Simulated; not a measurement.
Take an 8-atom supercell of CdTe in the zinc blende structure (space group F-43m, No. 216; a = 6.558 Å) at its relaxed geometry as the base.

Method: r2SCAN, without spin-orbit coupling.

Modification: one Cd atom is added in the open site at fractional coordinates (0, 0, 1/2) of the cubic cell (host Cd at the origin, Te at (1/4, 1/4, 1/4)), starting 2.84 Å from the nearest host atom, atoms relaxed at fixed cell, starting from a slightly rattled geometry.

How does this affect the final site of the added atom and largest displacement of a host atom from its site in the perfect cell?

The final site of the added atom comes out as 4 Te at 2.93 Å and 6 Cd at about 3.3 Å; the largest displacement of a host atom from its site in the perfect cell comes out as 0.12 Å.

In so small a cell the defect repeats every few ångströms: this is an ordered compound, not a dilute defect. Starting moments died away, wholly or in part, for Cd interstitial (started 2.84 Å from the nearest host atom); another magnetic solution may exist. The defect cell is spin-polarised and ends with 0.1 μB.
